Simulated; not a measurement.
# A computed series for ZnGeAs2: response to strain

Consider ZnGeAs₂ in the chalcopyrite structure (space group I-42d, No. 122).

```xyz
8
Lattice="-2.8275 2.8275 5.5937 2.8275 -2.8275 5.5937 2.8275 2.8275 -5.5937" Properties=species:S:1:pos:R:3 pbc="T T T"
As     1.4063     1.4137     1.3984
As    -1.4137     1.4211     4.1952
As     1.4211     1.4137     6.9921
As     4.2412     1.4063    -1.3984
Ge     0.0000     0.0000     5.5937
Ge     2.8275     0.0000     2.7968
Zn     0.0000     0.0000     0.0000
Zn     0.0000     2.8275     2.7968
```

Cartesian axes are those of the cell as printed.

Strains are applied to the cell and any free atomic positions relax.

Computed with DFT with PBEsol, PAW potentials and a 420 eV plane-wave cutoff, no spin-orbit coupling.

Notes on the quantities. energy relative to the base: free energy F.

```csv
uniaxial strain ε_zz (%),energy relative to the base (meV/atom)
-3,6.7
-2.25,3.8
-1.5,1.7
-0.75,?
0,0.0
```

Question: Fit ΔE = Aε² + Bε³ (ε in %) to the rows shown and predict the withheld row.

Answer: Least squares on the printed values gives A = 0.768 and B = 0.0078 meV/atom (largest residual 0.0 meV/atom); this predicts 0.4 meV/atom, and the run gives 0.4 meV/atom, in agreement.

Stability against distortions was not tested.
